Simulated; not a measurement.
## By hand: energy of one form of MgC6 over another

Subject: the energy of one form of MgC6 over another. The value is E(A) − E(B), in meV per atom.

A: MgC6 (R-3m), 7 atoms in the cell; this is a structure built by hand that this text hasn't matched to a measured one.
```
CELL_PARAMETERS angstrom
     -2.17169     3.76148     0.00000
     -4.34338     0.00000     0.00000
     -2.17169     1.25383     4.14319
ATOMIC_POSITIONS crystal
  C  0.83266 0.50000 0.50000
  C  0.50000 0.83266 0.50000
  C  0.83266 0.16734 0.50000
  Mg 0.00000 0.00000 0.00000
  C  0.50000 0.16734 0.50000
  C  0.16734 0.83266 0.50000
  C  0.16734 0.50000 0.50000
```

B: MgC6 (P6/mmm), 7 atoms in the cell; this is a structure built by hand that this text hasn't matched to a measured one.
```
MgC6
1.0
    0.00000     0.00000     4.00458
    4.35181     0.00000     0.00000
   -2.17591     3.76878     0.00000
Mg C
1 6
Direct
  0.00000   0.00000   0.00000
  0.50000   0.00000   0.33468
  0.50000   0.00000   0.66532
  0.50000   0.66532   0.00000
  0.50000   0.33468   0.00000
  0.50000   0.66532   0.66532
  0.50000   0.33468   0.33468
```

Method: PAW, neutral cells at 0 K with nuclei at rest, on structures from PBE. The program runs with its default PAW set. Other levels take these structures. The lattices are those relaxed with PBE, so at other levels the solids can be strained, which adds to the spread. A dispersion term (D3(BJ), or D4 for r2SCAN) was computed beside these levels and is taken off wherever the name lacks it.

Total energies of the cells in eV, at zero smearing width. They compare only within one column; the weights balance every element.

```json
[
 {"cell": "A: MgC6 (R-3m)", "atoms": "7", "weight": "+1", "PBE": "-3427.68665", "PBEsol": "-3390.72509"},
 {"cell": "B: MgC6 (P6/mmm)", "atoms": "7", "weight": "−1", "PBE": "-3427.65109", "PBEsol": "-3390.70438"}
]
```

PBE: (-3427.68665) − (-3427.65109) = -0.036 eV; dividing by 7 atoms gives -5 meV/atom.

PBEsol: (-3390.72509) − (-3390.70438) = -0.021 eV; dividing by 7 atoms gives -3 meV/atom.

What follows from the PBE value: Against the thermal energy at 300 K, k_BT = 25.9 meV, the difference of 5.1 meV per atom is 0.20 k_BT. To turn the order at 1000 K, where k_BT = 86.2 meV, the higher one would need 0.059 k_B per atom more entropy. These figures leave out dispersion, which matters between carbon sheets with Mg between them: with D3(BJ) added, PBE gives −3428.780 eV for the cell of A and −3428.776 eV for that of B, so the two forms come out almost level.
